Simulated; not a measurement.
A set of related cells and their band gap.

Cell A: Al9GaN10 (P3m1), 20 atoms in the cell; this is a structure built by hand that this text hasn't matched to a measured one, k-point mesh 12×12×2 on the run's own vectors.
```yaml
crystal:
  lattice:
    - [3.13849, 0.00000, 0.00000]
    - [-1.56924, 2.71801, 0.00000]
    - [0.00000, 0.00000, 25.22482]
  atoms:
    - { symbol: Al, position: [0.33333, 0.66667, 0.99997] }
    - { symbol: N, position: [0.33333, 0.66667, 0.07578] }
    - { symbol: Al, position: [0.66667, 0.33333, 0.09936] }
    - { symbol: N, position: [0.66667, 0.33333, 0.17519] }
    - { symbol: Al, position: [0.33333, 0.66667, 0.19878] }
    - { symbol: N, position: [0.33333, 0.66667, 0.27461] }
    - { symbol: Al, position: [0.66667, 0.33333, 0.29808] }
    - { symbol: N, position: [0.66667, 0.33333, 0.37393] }
    - { symbol: Ga, position: [0.33333, 0.66667, 0.40093] }
    - { symbol: N, position: [0.33333, 0.66667, 0.47974] }
    - { symbol: Al, position: [0.66667, 0.33333, 0.50292] }
    - { symbol: N, position: [0.66667, 0.33333, 0.57879] }
    - { symbol: Al, position: [0.33333, 0.66667, 0.60237] }
    - { symbol: N, position: [0.33333, 0.66667, 0.67820] }
    - { symbol: Al, position: [0.66667, 0.33333, 0.70178] }
    - { symbol: N, position: [0.66667, 0.33333, 0.77759] }
    - { symbol: Al, position: [0.33333, 0.66667, 0.80118] }
    - { symbol: N, position: [0.33333, 0.66667, 0.87699] }
    - { symbol: Al, position: [0.66667, 0.33333, 0.90057] }
    - { symbol: N, position: [0.66667, 0.33333, 0.97638] }
```

Cell B: Al4GaN5 (P3m1), 20 atoms in the cell; this is a structure built by hand that this text hasn't matched to a measured one, k-point mesh 12×12×2 on the run's own vectors.
```yaml
crystal:
  lattice:
    - [3.14729, 0.00000, 0.00000]
    - [-1.57365, 2.72564, 0.00000]
    - [0.00000, 0.00000, 25.33119]
  atoms:
    - { symbol: Al, position: [0.33333, 0.66667, 0.99992] }
    - { symbol: N, position: [0.33333, 0.66667, 0.07541] }
    - { symbol: Al, position: [0.66667, 0.33333, 0.09876] }
    - { symbol: N, position: [0.66667, 0.33333, 0.17424] }
    - { symbol: Al, position: [0.33333, 0.66667, 0.19760] }
    - { symbol: N, position: [0.33333, 0.66667, 0.27309] }
    - { symbol: Al, position: [0.66667, 0.33333, 0.29635] }
    - { symbol: N, position: [0.66667, 0.33333, 0.37186] }
    - { symbol: Ga, position: [0.33333, 0.66667, 0.39845] }
    - { symbol: N, position: [0.33333, 0.66667, 0.47669] }
    - { symbol: Ga, position: [0.66667, 0.33333, 0.50299] }
    - { symbol: N, position: [0.66667, 0.33333, 0.58154] }
    - { symbol: Al, position: [0.33333, 0.66667, 0.60451] }
    - { symbol: N, position: [0.33333, 0.66667, 0.68005] }
    - { symbol: Al, position: [0.66667, 0.33333, 0.70340] }
    - { symbol: N, position: [0.66667, 0.33333, 0.77889] }
    - { symbol: Al, position: [0.33333, 0.66667, 0.80224] }
    - { symbol: N, position: [0.33333, 0.66667, 0.87773] }
    - { symbol: Al, position: [0.66667, 0.33333, 0.90108] }
    - { symbol: N, position: [0.66667, 0.33333, 0.97657] }
```

Cell C: Al7Ga3N10 (P3m1), 20 atoms in the cell; this is a structure built by hand that this text hasn't matched to a measured one, k-point mesh 12×12×2 on the run's own vectors.
```
CELL_PARAMETERS angstrom
      3.15623     0.00000     0.00000
     -1.57812     2.73338     0.00000
      0.00000     0.00000    25.44398
ATOMIC_POSITIONS crystal
  Al 0.66667 0.33333 0.99979
  N  0.66667 0.33333 0.07490
  Al 0.00000 0.00000 0.09808
  N  0.00000 0.00000 0.17319
  Al 0.66667 0.33333 0.19629
  N  0.66667 0.33333 0.27143
  Ga 0.00000 0.00000 0.29781
  N  0.00000 0.00000 0.37568
  Ga 0.66667 0.33333 0.40163
  N  0.66667 0.33333 0.47954
  Ga 0.00000 0.00000 0.50563
  N  0.00000 0.00000 0.58379
  Al 0.66667 0.33333 0.60659
  N  0.66667 0.33333 0.68175
  Al 0.00000 0.00000 0.70494
  N  0.00000 0.00000 0.78004
  Al 0.66667 0.33333 0.80322
  N  0.66667 0.33333 0.87833
  Al 0.00000 0.00000 0.90151
  N  0.00000 0.00000 0.97661
```

Plane-wave PAW calculations with the program, its default PAW set, cutoff 420 eV, 500 eV for r2SCAN. The structures are at rest with PBE; other levels are single points on them. HSE06 runs on coarser k-point meshes, its gaps mended by the PBE difference between the two meshes. Neutral cells; Fermi-Dirac smearing of at most 0.05 eV in the solids, energies taken to zero width. The lattices are those relaxed with PBE, so at other levels the solids can be strained, which adds to the spread. Larger cells are relaxed from a start prepared with the learned potential CHGNet, on a coarser mesh till forces fall under 0.03 eV/Å, which some starts already meet. No structure search was made; lower ones may exist. Spin-orbit coupling is left out. A dispersion term ran beside these levels; it doesn't touch the electrons. Gaps are highest filled to lowest empty Kohn-Sham level on the run's k-point mesh, states of defects and surfaces included; edges off the mesh make the true gap smaller, and under 0.08 eV counts as none.

What does HSE06 give for the band gap of each cell (eV)?


```csv
system,HSE06
A,4.68
B,4.14
C,3.78
```

With HSE06 the value is lowest for C and highest for A.

And at the other levels?


| cell | PBE | r2SCAN |
|---|---|---|
| A | 3.37 | 3.91 |
| B | 2.87 | 3.34 |
| C | 2.53 | 2.98 |

With PBE the value is lowest for C and highest for A. With r2SCAN the value is lowest for C and highest for A.
